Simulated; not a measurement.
Data:

```
CELL_PARAMETERS angstrom
     -0.07541     2.27969     2.27969
      2.27969    -0.07541     2.27969
      2.27969     2.27969    -0.07541
ATOMIC_POSITIONS crystal
  B  0.99873 0.99873 0.99873
  P  0.25127 0.25127 0.25127
```

Computed with r2SCAN with spin-orbit coupling, rigid bands (plane waves, PAW). Condition of this run: biaxial stress in (111) of -16 GPa (compression positive) (the target of the relaxation). Geometry: cell and atoms relaxed with PBEsol, then loaded as said.

Question: Predict the conductivity mass of dilute holes (n e² τ/σ_xx) at 300 K along the Cartesian x axis, a cubic axis of the unstrained crystal.

Answer: 0.33 mₑ, and the same along y and z. The strained crystal isn't isotropic, though: holes are lighter along [111] than in the (111) plane.

Question: What conductivity effective mass do dilute electrons have at 300 K along the same axis?

Answer: 0.35 mₑ. Electrons are heavier along [111] than in the (111) plane.

Question: And the band gap?

Answer: 1.19 eV at this level; semilocal functionals usually fall short of the measured gap.

Rigid bands, one relaxation time for all states, no polarons. Geometry: cell and atoms relaxed with PBEsol.
